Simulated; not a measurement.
## HfSi$_{2}$ in the fluorite structure (space group Fm-3m, No. 225; a hypothetical phase, not in the database extracts checked)

```cif
data_Hf4Si8
_chemical_formula_sum 'Hf4 Si8'
_space_group_name_H-M_alt 'Fm-3m'
_space_group_IT_number 225
_space_group_name_Hall '-F 4 2 3'
_cell_length_a 6.18305
_cell_length_b 6.18305
_cell_length_c 6.18305
_cell_angle_alpha 90.000
_cell_angle_beta 90.000
_cell_angle_gamma 90.000
loop_
_atom_site_label
_atom_site_type_symbol
_atom_site_symmetry_multiplicity
_atom_site_Wyckoff_symbol
_atom_site_fract_x
_atom_site_fract_y
_atom_site_fract_z
_atom_site_occupancy
Hf1 Hf 4 a 0.00000 0.00000 0.00000 1
Si1 Si 8 c 0.25000 0.25000 0.25000 1
```
(The calculation used a cell of 3 atoms; values per cell refer to that cell.)

The values are results of PBEsol, no spin-orbit coupling, earlier PAW set, not measurements. Settings: 13×13×13 k-points, 0.05 eV Fermi–Dirac smearing.

```yaml
volume_per_atom: 19.70 Å³
density: 6.59 g/cm³
band_gap: zero
total_energy: -5613.723 eV/atom (σ→0; compares only within this code and set-up)
```

Stability against distortions was not tested. The final runs are not spin-polarised. The density of states at the Fermi level is moderate, 0.73 states/eV per atom, and magnetic order was not tried.
